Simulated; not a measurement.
Defect: N vacancy in wurtzite AlN, charge state -1. These are PBE, PAW (plane waves to 420 eV) values and carry that method's errors.

Input file:

Input:
```yaml
crystal:
  lattice:
    - [12.5210168, 0.0, 0.0]
    - [-6.2605084, 10.8435188, 0.0]
    - [0.0, 0.0, 15.0544842]
  atoms:
    - { symbol: Al, position: [0.166729, 0.0827541, 0.1361608] }
    - { symbol: Al, position: [0.1659887, 0.0813565, 0.5017693] }
    - { symbol: Al, position: [0.166693, 0.0833447, 0.8356082] }
    - { symbol: Al, position: [0.1620847, 0.3325956, 0.1649495] }
    - { symbol: Al, position: [0.1677195, 0.3355186, 0.5017628] }
    - { symbol: Al, position: [0.1671713, 0.3346194, 0.8322446] }
    - { symbol: Al, position: [0.1669857, 0.5835147, 0.1649713] }
    - { symbol: Al, position: [0.1670722, 0.5834691, 0.4998776] }
    - { symbol: Al, position: [0.1667696, 0.5833384, 0.8324196] }
    - { symbol: Al, position: [0.1634681, 0.8307392, 0.1652786] }
    - { symbol: Al, position: [0.1676937, 0.8321799, 0.5017586] }
    - { symbol: Al, position: [0.167176, 0.832524, 0.832361] }
    - { symbol: Al, position: [0.4153784, 0.0823938, 0.1668223] }
    - { symbol: Al, position: [0.4177505, 0.0824391, 0.5017618] }
    - { symbol: Al, position: [0.4173701, 0.0827808, 0.8323059] }
    - { symbol: Al, position: [0.4194607, 0.3404316, 0.169993] }
    - { symbol: Al, position: [0.4178164, 0.3354089, 0.5018961] }
    - { symbol: Al, position: [0.4174743, 0.3344959, 0.8322673] }
    - { symbol: Al, position: [0.4167839, 0.5838332, 0.1653858] }
    - { symbol: Al, position: [0.4171041, 0.584016, 0.4995974] }
    - { symbol: Al, position: [0.4170609, 0.5839768, 0.8325342] }
    - { symbol: Al, position: [0.4168685, 0.8331238, 0.1653992] }
    - { symbol: Al, position: [0.4169688, 0.833056, 0.4995397] }
    - { symbol: Al, position: [0.4169587, 0.8330508, 0.8325492] }
    - { symbol: Al, position: [0.6664679, 0.0830024, 0.1649683] }
    - { symbol: Al, position: [0.6664397, 0.0828959, 0.4997884] }
    - { symbol: Al, position: [0.666635, 0.0831383, 0.8325045] }
    - { symbol: Al, position: [0.6669709, 0.3336329, 0.165299] }
    - { symbol: Al, position: [0.6668688, 0.3333249, 0.49967] }
    - { symbol: Al, position: [0.6670059, 0.3333918, 0.8326443] }
    - { symbol: Al, position: [0.6663788, 0.5835377, 0.1650866] }
    - { symbol: Al, position: [0.6665647, 0.5834668, 0.5000399] }
    - { symbol: Al, position: [0.666698, 0.583365, 0.8323711] }
    - { symbol: Al, position: [0.6660719, 0.8330136, 0.1654278] }
    - { symbol: Al, position: [0.6660783, 0.8330181, 0.499638] }
    - { symbol: Al, position: [0.6662939, 0.8331545, 0.8324952] }
    - { symbol: Al, position: [0.9085895, 0.0842112, 0.1633279] }
    - { symbol: Al, position: [0.914642, 0.0824284, 0.5017339] }
    - { symbol: Al, position: [0.9157118, 0.0830718, 0.832316] }
    - { symbol: Al, position: [0.9164074, 0.3334717, 0.1653413] }
    - { symbol: Al, position: [0.9165176, 0.3333367, 0.4995588] }
    - { symbol: Al, position: [0.916515, 0.333445, 0.8326813] }
    - { symbol: Al, position: [0.9164971, 0.5831252, 0.165369] }
    - { symbol: Al, position: [0.916612, 0.5830103, 0.4996298] }
    - { symbol: Al, position: [0.9165762, 0.5829835, 0.8327041] }
    - { symbol: Al, position: [0.9207846, 0.8373983, 0.1678631] }
    - { symbol: Al, position: [0.9146256, 0.8321168, 0.5017691] }
    - { symbol: Al, position: [0.9156322, 0.8326689, 0.8322116] }
    - { symbol: Al, position: [0.0727011, 0.1763945, 0.3328146] }
    - { symbol: Al, position: [0.0836686, 0.1665876, 0.667903] }
    - { symbol: Al, position: [0.0804249, 0.1698149, 0.9960896] }
    - { symbol: Al, position: [0.0830047, 0.419523, 0.3326359] }
    - { symbol: Al, position: [0.0829405, 0.4168112, 0.6665693] }
    - { symbol: Al, position: [0.0831734, 0.417613, 0.9988066] }
    - { symbol: Al, position: [0.0831336, 0.6635145, 0.3327028] }
    - { symbol: Al, position: [0.0830624, 0.6661308, 0.6665545] }
    - { symbol: Al, position: [0.0832205, 0.6656399, 0.9988106] }
    - { symbol: Al, position: [0.0739557, 0.8977867, 0.3388543] }
    - { symbol: Al, position: [0.083598, 0.9169729, 0.6680375] }
    - { symbol: Al, position: [0.0803831, 0.9108746, 0.9960111] }
    - { symbol: Al, position: [0.3526678, 0.1738981, 0.3394256] }
    - { symbol: Al, position: [0.3329658, 0.1664438, 0.668059] }
    - { symbol: Al, position: [0.3392994, 0.169714, 0.9960024] }
    - { symbol: Al, position: [0.3289679, 0.4110318, 0.3300633] }
    - { symbol: Al, position: [0.3337083, 0.4173733, 0.666985] }
    - { symbol: Al, position: [0.3338721, 0.4178376, 0.9985738] }
    - { symbol: Al, position: [0.3339419, 0.6669954, 0.332475] }
    - { symbol: Al, position: [0.3334812, 0.6667166, 0.666128] }
    - { symbol: Al, position: [0.3335483, 0.6668138, 0.9987552] }
    - { symbol: Al, position: [0.3290956, 0.9143186, 0.3370338] }
    - { symbol: Al, position: [0.3336304, 0.9162819, 0.666917] }
    - { symbol: Al, position: [0.3339369, 0.9162988, 0.9986666] }
    - { symbol: Al, position: [0.5864628, 0.1670294, 0.3326801] }
    - { symbol: Al, position: [0.5837424, 0.1668412, 0.6665794] }
    - { symbol: Al, position: [0.584514, 0.1669325, 0.9987245] }
    - { symbol: Al, position: [0.5864525, 0.4195012, 0.3328075] }
    - { symbol: Al, position: [0.5838955, 0.4167349, 0.6666378] }
    - { symbol: Al, position: [0.5844496, 0.4177125, 0.9986896] }
    - { symbol: Al, position: [0.5829837, 0.6669499, 0.3325253] }
    - { symbol: Al, position: [0.5835031, 0.6667319, 0.6662071] }
    - { symbol: Al, position: [0.583334, 0.6669074, 0.9987489] }
    - { symbol: Al, position: [0.582968, 0.9159348, 0.3324183] }
    - { symbol: Al, position: [0.5833948, 0.9165591, 0.6661108] }
    - { symbol: Al, position: [0.5832672, 0.9165241, 0.9987976] }
    - { symbol: Al, position: [0.8303914, 0.1668982, 0.3326764] }
    - { symbol: Al, position: [0.8331419, 0.1669921, 0.6665598] }
    - { symbol: Al, position: [0.8324446, 0.1669166, 0.9987685] }
    - { symbol: Al, position: [0.83332, 0.4165901, 0.3324431] }
    - { symbol: Al, position: [0.8333445, 0.4165946, 0.666098] }
    - { symbol: Al, position: [0.8333808, 0.4168267, 0.9990069] }
    - { symbol: Al, position: [0.8303636, 0.6633856, 0.3328156] }
    - { symbol: Al, position: [0.8333526, 0.6661007, 0.6665607] }
    - { symbol: Al, position: [0.8323499, 0.6656785, 0.9987632] }
    - { symbol: Al, position: [0.8370972, 0.9174755, 0.332538] }
    - { symbol: Al, position: [0.8330108, 0.9164785, 0.6668764] }
    - { symbol: Al, position: [0.8324204, 0.9163347, 0.9986252] }
    - { symbol: N, position: [0.166662, 0.0832675, 0.6265344] }
    - { symbol: N, position: [0.1666893, 0.0835516, 0.9678641] }
    - { symbol: N, position: [0.1649983, 0.3370757, 0.2914932] }
    - { symbol: N, position: [0.1666244, 0.3330173, 0.6270931] }
    - { symbol: N, position: [0.1670356, 0.3345496, 0.9589893] }
    - { symbol: N, position: [0.1674224, 0.583703, 0.2917863] }
    - { symbol: N, position: [0.1666431, 0.5832502, 0.6259041] }
    - { symbol: N, position: [0.1668883, 0.5834381, 0.9589985] }
    - { symbol: N, position: [0.168909, 0.828016, 0.2948831] }
    - { symbol: N, position: [0.1665598, 0.8335964, 0.6270934] }
    - { symbol: N, position: [0.1671149, 0.832674, 0.9590849] }
    - { symbol: N, position: [0.414151, 0.0790574, 0.2929525] }
    - { symbol: N, position: [0.4162986, 0.0834018, 0.6271489] }
    - { symbol: N, position: [0.4175123, 0.0830878, 0.9590017] }
    - { symbol: N, position: [0.416107, 0.3294978, 0.2939113] }
    - { symbol: N, position: [0.416356, 0.3328712, 0.62723] }
    - { symbol: N, position: [0.4174483, 0.3345681, 0.9590102] }
    - { symbol: N, position: [0.416457, 0.5829936, 0.2922515] }
    - { symbol: N, position: [0.4167399, 0.5832964, 0.6257557] }
    - { symbol: N, position: [0.4168559, 0.5836555, 0.9590525] }
    - { symbol: N, position: [0.4164129, 0.8335477, 0.2921994] }
    - { symbol: N, position: [0.4166781, 0.8333739, 0.6256963] }
    - { symbol: N, position: [0.4167773, 0.8332872, 0.9591258] }
    - { symbol: N, position: [0.6661891, 0.0825477, 0.2917577] }
    - { symbol: N, position: [0.6667249, 0.0833016, 0.6258314] }
    - { symbol: N, position: [0.6665967, 0.0831111, 0.9590071] }
    - { symbol: N, position: [0.6662327, 0.3332013, 0.2923055] }
    - { symbol: N, position: [0.6665818, 0.3331424, 0.6257091] }
    - { symbol: N, position: [0.6667467, 0.3334392, 0.9592236] }
    - { symbol: N, position: [0.6662555, 0.5836282, 0.291898] }
    - { symbol: N, position: [0.6668268, 0.5832416, 0.6260402] }
    - { symbol: N, position: [0.6665485, 0.583571, 0.9589209] }
    - { symbol: N, position: [0.666972, 0.8334207, 0.2922127] }
    - { symbol: N, position: [0.6670138, 0.8334416, 0.6257852] }
    - { symbol: N, position: [0.6666393, 0.8334123, 0.9590929] }
    - { symbol: N, position: [0.9141198, 0.0848608, 0.2925069] }
    - { symbol: N, position: [0.9172413, 0.0835722, 0.6271135] }
    - { symbol: N, position: [0.9156402, 0.0831061, 0.9590107] }
    - { symbol: N, position: [0.9168481, 0.3330638, 0.2922799] }
    - { symbol: N, position: [0.9166879, 0.3332717, 0.6256406] }
    - { symbol: N, position: [0.9166921, 0.3334468, 0.9593243] }
    - { symbol: N, position: [0.916889, 0.5837918, 0.2923608] }
    - { symbol: N, position: [0.9167733, 0.5832817, 0.6256707] }
    - { symbol: N, position: [0.9166991, 0.583496, 0.9593116] }
    - { symbol: N, position: [0.9126243, 0.8370079, 0.2951545] }
    - { symbol: N, position: [0.9172687, 0.8335994, 0.6271613] }
    - { symbol: N, position: [0.9155473, 0.832685, 0.9589435] }
    - { symbol: N, position: [0.0826261, 0.1752381, 0.1225623] }
    - { symbol: N, position: [0.0873388, 0.1689047, 0.4600164] }
    - { symbol: N, position: [0.0839926, 0.1663108, 0.7949389] }
    - { symbol: N, position: [0.0833004, 0.4165464, 0.1258168] }
    - { symbol: N, position: [0.0836013, 0.4164933, 0.4590416] }
    - { symbol: N, position: [0.0831104, 0.4166902, 0.7926336] }
    - { symbol: N, position: [0.0833139, 0.6667575, 0.1257832] }
    - { symbol: N, position: [0.0836523, 0.6670477, 0.4590612] }
    - { symbol: N, position: [0.0831481, 0.666374, 0.7926465] }
    - { symbol: N, position: [0.081093, 0.9182581, 0.1246453] }
    - { symbol: N, position: [0.0833673, 0.9115573, 0.4552139] }
    - { symbol: N, position: [0.0839385, 0.9176467, 0.7951055] }
    - { symbol: N, position: [0.3355353, 0.1650796, 0.1245156] }
    - { symbol: N, position: [0.3319196, 0.1655306, 0.4536924] }
    - { symbol: N, position: [0.33235, 0.1661157, 0.7950697] }
    - { symbol: N, position: [0.3329975, 0.4161268, 0.1258073] }
    - { symbol: N, position: [0.3331615, 0.4161382, 0.4595887] }
    - { symbol: N, position: [0.3336369, 0.4171498, 0.7929207] }
    - { symbol: N, position: [0.333327, 0.6667344, 0.1254624] }
    - { symbol: N, position: [0.3333198, 0.6666382, 0.4588373] }
    - { symbol: N, position: [0.3333778, 0.6666979, 0.7923603] }
    - { symbol: N, position: [0.3331294, 0.9170928, 0.1258247] }
    - { symbol: N, position: [0.3330451, 0.9170196, 0.4594383] }
    - { symbol: N, position: [0.3335728, 0.9163671, 0.7928676] }
    - { symbol: N, position: [0.5833313, 0.1668011, 0.1257365] }
    - { symbol: N, position: [0.5828144, 0.166353, 0.4590578] }
    - { symbol: N, position: [0.5835335, 0.1667264, 0.7926394] }
    - { symbol: N, position: [0.5832659, 0.4166952, 0.1256777] }
    - { symbol: N, position: [0.582899, 0.4164456, 0.4592184] }
    - { symbol: N, position: [0.5836919, 0.4166487, 0.7926459] }
    - { symbol: N, position: [0.5831939, 0.6666939, 0.1254666] }
    - { symbol: N, position: [0.5834826, 0.6666192, 0.4588746] }
    - { symbol: N, position: [0.5834829, 0.6667641, 0.792423] }
    - { symbol: N, position: [0.5832441, 0.9165879, 0.1255177] }
    - { symbol: N, position: [0.583334, 0.9166321, 0.4587436] }
    - { symbol: N, position: [0.5833563, 0.9165727, 0.7923574] }
    - { symbol: N, position: [0.8333814, 0.1666587, 0.1257613] }
    - { symbol: N, position: [0.8334835, 0.1663227, 0.4590237] }
    - { symbol: N, position: [0.8333199, 0.1668395, 0.7926517] }
    - { symbol: N, position: [0.8333507, 0.4167734, 0.1258471] }
    - { symbol: N, position: [0.8333396, 0.4166155, 0.4587038] }
    - { symbol: N, position: [0.8333582, 0.4166191, 0.7924397] }
    - { symbol: N, position: [0.8332609, 0.6667159, 0.1257885] }
    - { symbol: N, position: [0.8335213, 0.6669586, 0.4591477] }
    - { symbol: N, position: [0.8334603, 0.6664809, 0.7926417] }
    - { symbol: N, position: [0.8338333, 0.917006, 0.1258592] }
    - { symbol: N, position: [0.833967, 0.9169128, 0.4595702] }
    - { symbol: N, position: [0.8331514, 0.9165934, 0.7928606] }
  symmetry: { detect: false }
basis:
  ecutwfc: 420
  ecutrho_ratio: 4
  xc_grid: 2
kpoints:
  mp_grid: { grid: [1, 1, 1] }
hamiltonian:
  xc: pbe
  dispersion: none
  pseudopotentials: { kind: paw }
total_charge: -1
scf:
  occupations: { method: fermi_dirac, width: 0.01 }
  n_extra_bands: 27
  lower_state_search: "off"
relax:
  f_tol: 0.025
  max_steps: 70
  adjacent_minimum: "off"
  escape_saddle: false
output:
  forces: true
```

What the program printed (shortened: later set-up and iteration lines, positions, band rows, forces cut):

```
Relaxation: its limit of steps is 70 (relax.max_steps)
WARN dft: RAYON_NUM_THREADS=16 ignored (pool sized by the plan → 16); use --threads N
Pseudopotentials: kind: paw
Pseudopotential: Al, paw, valence charge 3
Pseudopotential: N, paw, valence charge 5
Functional definition: PBE
Crystal: 191 atoms, lattice volume = 2043.976 Å³
Basis set: ecut = 420 eV, 39903 PW (Γ), exchange–correlation on 180×180×216 points (8 copies of the dense FFT grid, shifted against one another)
Bands: 409, of which v1, the nominal top of the filled ones, is band 382 counted from 1 (381 counted from 0)
Symmetry: 1 space group operations
k-points: 1
Initial density: superposition of atomic densities (neutral atoms scaled as one to the charged cell's electrons …
Initial wavefunctions: pseudopotential atomic-orbital guess
Eigensolver: davidson (1 slots, one band per worker (no LLC map))
Functional: x = pbe(κ = 0.804, μ = 0.2195149727645171), c = pbe(β = 0.06672455060314922)
SCF iter   1: F=—  HF=-88323.504769 eV  |F-HF|=—  |Δ(HF+E_count)|=         —  Δρ=2.32e-3  dr2=4.10e-1  ethr=1.77e-3  ⟨swp⟩=6.0  Hψ=2036  notcnv=0
all-band conjugate gradients solve this SCF's bands
preconditioner: auto → Resta (q_TF=auto, 2.316 Å⁻¹)
SCF iter   2: F=—  HF=-88323.434392 eV  |F-HF|=—  |Δ(HF+E_count)|=   7.04e-2  Δρ=1.24e-3  dr2=1.09e-1  ethr=5.37e-5  ⟨swp⟩=4.0  Hψ=909  notcnv=0  defer=18
SCF iter   3: F=—  HF=-88323.414228 eV  |F-HF|=—  |Δ(HF+E_count)|=   2.02e-2  Δρ=5.15e-4  dr2=1.25e-2  ethr=1.42e-5  ⟨swp⟩=3.0  Hψ=585  notcnv=0  defer=18
SCF iter   4: F=—  HF=-88323.400823 eV  |F-HF|=—  |Δ(HF+E_count)|=   1.34e-2  Δρ=1.78e-4  dr2=8.94e-4  ethr=1.63e-6  ⟨swp⟩=3.0  Hψ=962  notcnv=0  defer=18
SCF iter   5: F=—  HF=-88323.400738 eV  |F-HF|=—  |Δ(HF+E_count)|=   8.52e-5  Δρ=9.47e-5  dr2=1.80e-4  ethr=1.17e-7  ⟨swp⟩=3.0  Hψ=760  notcnv=0  defer=18
SCF iter   6: F=-88323.400701 eV  HF=-88323.400701 eV  |F-HF|=1.89e-8  |Δ(HF+E_count)|=   3.70e-5  Δρ=1.96e-5  dr2=7.37e-6  ethr=2.05e-9  ⟨swp⟩=2.0  Hψ=1561  notcnv=0
SCF 1 converged in 6 iterations: F = -88323.400701 eV  dr2 = 7.37e-6
relax step   1: F+E_penalty+E_count = -88323.40070131 eV  Δ(F+E_penalty+E_count) = +0.000e0 eV  Δτ_max = 0.0000 Å  (6 SCF iters, dr2 threshold 1.56e-5 eV, accepted)
density extrapolation: transplant  |δρ|_rms = 6.540e-2 e/Å³  SAD shift = 1.832e-2 e/Å³
SCF 2 converged in 7 iterations: F = -88324.968980 eV  dr2 = 6.53e-5
relax step   2: F+E_penalty+E_count = -88324.96898005 eV  Δ(F+E_penalty+E_count) = -1.568e0 eV  Δτ_max = 0.1942 Å  (7 SCF iters, dr2 threshold 1.00e-4 eV, accepted)
density extrapolation: transplant  |δρ|_rms = 6.530e-2 e/Å³  SAD shift = 1.955e-2 e/Å³
SCF 3 converged in 9 iterations: F = -88325.741769 eV  dr2 = 3.59e-6
relax step   3: F+E_penalty+E_count = -88325.74176878 eV  Δ(F+E_penalty+E_count) = -7.728e-1 eV  Δτ_max = 0.1781 Å  (9 SCF iters, dr2 threshold 1.00e-4 eV, accepted)
density extrapolation: transplant  |δρ|_rms = 6.531e-2 e/Å³  SAD shift = 1.382e-2 e/Å³
SCF 4 converged in 7 iterations: F = -88326.183614 eV  dr2 = 2.80e-5
relax step   4: F+E_penalty+E_count = -88326.18361357 eV  Δ(F+E_penalty+E_count) = -4.418e-1 eV  Δτ_max = 0.2000 Å  (7 SCF iters, dr2 threshold 5.10e-5 eV, accepted)
density extrapolation: transplant  |δρ|_rms = 6.542e-2 e/Å³  SAD shift = 2.927e-2 e/Å³
SCF 5 converged in 6 iterations: F = -88325.440488 eV  dr2 = 1.40e-5
relax step   5: F+E_penalty+E_count = -88325.44048798 eV  Δ(F+E_penalty+E_count) = +7.431e-1 eV  Δτ_max = 0.1951 Å  (6 SCF iters, dr2 threshold 7.86e-5 eV, rejected (line search))
density extrapolation: transplant  |δρ|_rms = 6.543e-2 e/Å³  SAD shift = 1.787e-2 e/Å³
SCF 6 converged in 9 iterations: F = -88326.446135 eV  dr2 = 1.17e-8
relax step   6: F+E_penalty+E_count = -88326.44613550 eV  Δ(F+E_penalty+E_count) = -2.625e-1 eV  Δτ_max = 0.0956 Å  (9 SCF iters, accepted)
density extrapolation: transplant  |δρ|_rms = 6.546e-2 e/Å³  SAD shift = 5.111e-3 e/Å³
SCF 7 converged in 5 iterations: F = -88326.473877 eV  dr2 = 3.69e-6
relax step   7: F+E_penalty+E_count = -88326.47387711 eV  Δ(F+E_penalty+E_count) = -2.774e-2 eV  Δτ_max = 0.0299 Å  (5 SCF iters, dr2 threshold 1.70e-5 eV, accepted)
density extrapolation: transplant  |δρ|_rms = 6.547e-2 e/Å³  SAD shift = 1.029e-3 e/Å³
SCF 8 converged in 5 iterations: F = -88326.478020 eV  dr2 = 4.96e-7
relax step   8: F+E_penalty+E_count = -88326.47801981 eV  Δ(F+E_penalty+E_count) = -4.143e-3 eV  Δτ_max = 0.0103 Å  (5 SCF iters, dr2 threshold 8.85e-7 eV, accepted)
density extrapolation: transplant  |δρ|_rms = 6.547e-2 e/Å³  SAD shift = 9.521e-4 e/Å³
SCF 9 converged in 6 iterations: F = -88326.479016 eV  dr2 = 3.67e-8
relax step   9: F+E_penalty+E_count = -88326.47901642 eV  Δ(F+E_penalty+E_count) = -9.966e-4 eV  Δτ_max = 0.0063 Å  (6 SCF iters, accepted)
density extrapolation: transplant  |δρ|_rms = 6.547e-2 e/Å³  SAD shift = 3.504e-3 e/Å³
SCF 10 converged in 7 iterations: F = -88326.482792 eV  dr2 = 3.72e-8
relax step  10: F+E_penalty+E_count = -88326.48279205 eV  Δ(F+E_penalty+E_count) = -3.776e-3 eV  Δτ_max = 0.0207 Å  (7 SCF iters, accepted)
density extrapolation: transplant  |δρ|_rms = 6.547e-2 e/Å³  SAD shift = 4.449e-3 e/Å³
SCF 11 converged in 5 iterations: F = -88326.493235 eV  dr2 = 3.96e-6
relax step  11: F+E_penalty+E_count = -88326.49323450 eV  Δ(F+E_penalty+E_count) = -1.044e-2 eV  Δτ_max = 0.0258 Å  (5 SCF iters, dr2 threshold 2.52e-5 eV, accepted)
density extrapolation: transplant  |δρ|_rms = 6.548e-2 e/Å³  SAD shift = 6.672e-3 e/Å³
SCF 12 converged in 5 iterations: F = -88326.517263 eV  dr2 = 9.03e-6
relax step  12: F+E_penalty+E_count = -88326.51726268 eV  Δ(F+E_penalty+E_count) = -2.403e-2 eV  Δτ_max = 0.0397 Å  (5 SCF iters, dr2 threshold 7.45e-5 eV, accepted)
density extrapolation: transplant  |δρ|_rms = 6.549e-2 e/Å³  SAD shift = 6.116e-3 e/Å³
SCF 13 converged in 5 iterations: F = -88326.553296 eV  dr2 = 6.73e-6
relax step  13: F+E_penalty+E_count = -88326.55329572 eV  Δ(F+E_penalty+E_count) = -3.603e-2 eV  Δτ_max = 0.0389 Å  (5 SCF iters, dr2 threshold 1.00e-4 eV, accepted)
density extrapolation: transplant  |δρ|_rms = 6.550e-2 e/Å³  SAD shift = 4.904e-3 e/Å³
SCF 14 converged in 5 iterations: F = -88326.590577 eV  dr2 = 4.05e-6
relax step  14: F+E_penalty+E_count = -88326.59057711 eV  Δ(F+E_penalty+E_count) = -3.728e-2 eV  Δτ_max = 0.0313 Å  (5 SCF iters, dr2 threshold 1.00e-4 eV, accepted)
density extrapolation: transplant  |δρ|_rms = 6.551e-2 e/Å³  SAD shift = 3.118e-2 e/Å³
SCF 15 converged in 6 iterations: F = -88326.480054 eV  dr2 = 1.25e-5
relax step  15: F+E_penalty+E_count = -88326.48005384 eV  Δ(F+E_penalty+E_count) = +1.105e-1 eV  Δτ_max = 0.1944 Å  (6 SCF iters, dr2 threshold 8.12e-5 eV, rejected (line search))
density extrapolation: transplant  |δρ|_rms = 6.557e-2 e/Å³  SAD shift = 2.536e-2 e/Å³
SCF 16 converged in 9 iterations: F = -88326.601573 eV  dr2 = 1.30e-8
relax step  16: F+E_penalty+E_count = -88326.60157347 eV  Δ(F+E_penalty+E_count) = -1.100e-2 eV  Δτ_max = 0.0946 Å  (9 SCF iters, accepted)
density extrapolation: transplant  |δρ|_rms = 6.553e-2 e/Å³  SAD shift = 1.418e-2 e/Å³
SCF 17 converged in 5 iterations: F = -88326.648333 eV  dr2 = 2.91e-5
relax step  17: F+E_penalty+E_count = -88326.64833286 eV  Δ(F+E_penalty+E_count) = -4.676e-2 eV  Δτ_max = 0.0971 Å  (5 SCF iters, dr2 threshold 1.00e-4 eV, accepted)
density extrapolation: transplant  |δρ|_rms = 6.556e-2 e/Å³  SAD shift = 1.401e-2 e/Å³
SCF 18 converged in 5 iterations: F = -88326.542466 eV  dr2 = 1.58e-5
relax step  18: F+E_penalty+E_count = -88326.54246600 eV  Δ(F+E_penalty+E_count) = +1.059e-1 eV  Δτ_max = 0.0868 Å  (5 SCF iters, dr2 threshold 7.54e-5 eV, rejected (line search))
density extrapolation: transplant  |δρ|_rms = 6.556e-2 e/Å³  SAD shift = 1.396e-2 e/Å³
SCF 19 converged in 8 iterations: F = -88326.672359 eV  dr2 = 6.20e-8
relax step  19: F+E_penalty+E_count = -88326.67235935 eV  Δ(F+E_penalty+E_count) = -2.403e-2 eV  Δτ_max = 0.0416 Å  (8 SCF iters, accepted)
density extrapolation: transplant  |δρ|_rms = 6.554e-2 e/Å³  SAD shift = 1.304e-3 e/Å³
SCF 20 converged in 6 iterations: F = -88326.673586 eV  dr2 = 4.80e-8
relax step  20: F+E_penalty+E_count = -88326.67358587 eV  Δ(F+E_penalty+E_count) = -1.227e-3 eV  Δτ_max = 0.0077 Å  (6 SCF iters, accepted)
SCF converged after 6 iterations
Free energy (F): -88326.673586 eV
Harris-Foulkes:  -88326.673586 eV  (|F-HF|=2.01e-8)
Internal energy: -88326.673586 eV  (E = F + TS)
E sigma→0 (E₀):  -88326.673586 eV
Fermi energy:    10.594289 eV
--- Per-component energies (eV) ---
  E_band       = 1330.665010
  E_kinetic    = 15114.509588
  E_local      = -21705.282997  (includes V_loc(G=0)·N_el)
  E_nonlocal   = 5259.616726
  E_hartree    = 7567.218046
  E_xc         = -9702.167965
  E_vxc        = -10270.078102  (∫ρ·V_xc dr)
  E_paw        = -56996.619213  (= ΣΔE_a)
  E_vpaw       = -2202.554247  (= ΣTr[D̂ρ^β])
  E_aug_tail   = 0.009285  (compensation charges beyond the density's cutoff)
  E_ewald      = -27863.957056
  E_smearing   = -0.000000  (= −TS)
  E_closure    = 0.000000  (closes the sum)
  E_deformation_potential = -16.795984  (in the stress; not in F)
  Σ components = -88326.673586   (vs F -88326.673586, Δ=0.00e0)
  [band-id]    e_kinetic+e_local+e_nonlocal+2·e_hartree+e_vxc+e_vpaw+e_augmentation_tail = 1330.656345   (vs E_band 1330.665010, Δ=-8.67e-3)
--- Band table ---
  band table: none
--- Relaxed structure (20 steps of the walk, 17 accepted, 0 SCFs on fresh bases) ---
```
